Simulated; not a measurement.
Start of a relaxation of (InP)6/(AlAs)6 wurtzite (0001) superlattice on InP (InP and AlAs held in this type, which need not be the stable form):

```xyz
24
Lattice="4.2070 0.0000 0.0000 -2.1035 3.6434 0.0000 0.0000 0.0000 40.0808" Properties=species:S:1:pos:R:3 pbc="T T T"
In     0.0000     2.4289     0.0000
P      0.0000     2.4289     2.5952
In     2.1035     1.2144     3.4511
P      2.1035     1.2144     6.0464
In     0.0000     2.4289     6.9022
P      0.0000     2.4289     9.4975
In     2.1035     1.2144    10.3534
P      2.1035     1.2144    12.9486
In     0.0000     2.4289    13.8045
P      0.0000     2.4289    16.3997
In     2.1035     1.2144    17.2556
P      2.1035     1.2144    19.8508
Al     0.0000     2.4289    20.6792
As     0.0000     2.4289    23.1074
Al     2.1035     1.2144    23.9082
As     2.1035     1.2144    26.3364
Al     0.0000     2.4289    27.1372
As     0.0000     2.4289    29.5654
Al     2.1035     1.2144    30.3662
As     2.1035     1.2144    32.7944
Al     0.0000     2.4289    33.5952
As     0.0000     2.4289    36.0234
Al     2.1035     1.2144    36.8242
As     2.1035     1.2144    39.2524
```

All values below come from PBE (plane waves to 420 eV, PAW). Scalar-relativistic, without spin–orbit coupling. Its k-point mesh 9×9×1, Fermi–Dirac width 0.01 eV.

Held fixed: cell quantities a, b, angles; free forces relaxed under 0.02 eV/Å.

Q: What does it relax into, and how much energy is released?

A: The energy falls by 0.221 eV, and the end has space group P3m1, which the start had and the run cannot lower.

```xyz
24
Lattice="4.2070 0.0000 0.0000 -2.1035 3.6434 0.0000 0.0000 0.0000 40.3162" Properties=species:S:1:pos:R:3 pbc="T T T"
In     0.0000     2.4289     0.1384
P      0.0000     2.4289     2.7176
In     2.1035     1.2145     3.5832
P      2.1035     1.2145     6.1683
In     0.0000     2.4289     7.0331
P      0.0000     2.4289     9.6182
In     2.1035     1.2145    10.4839
P      2.1035     1.2145    13.0694
In     0.0000     2.4289    13.9359
P      0.0000     2.4289    16.5213
In     2.1035     1.2145    17.3921
P      2.1035     1.2145    19.9926
Al     0.0000     2.4289    20.6610
As     0.0000     2.4289    23.1571
Al     2.1035     1.2145    23.9255
As     2.1035     1.2145    26.4216
Al     0.0000     2.4289    27.1933
As     0.0000     2.4289    29.6891
Al     2.1035     1.2145    30.4595
As     2.1035     1.2145    32.9551
Al     0.0000     2.4289    33.7241
As     0.0000     2.4289    36.2197
Al     2.1035     1.2145    36.9827
As     2.1035     1.2145    39.4634
```
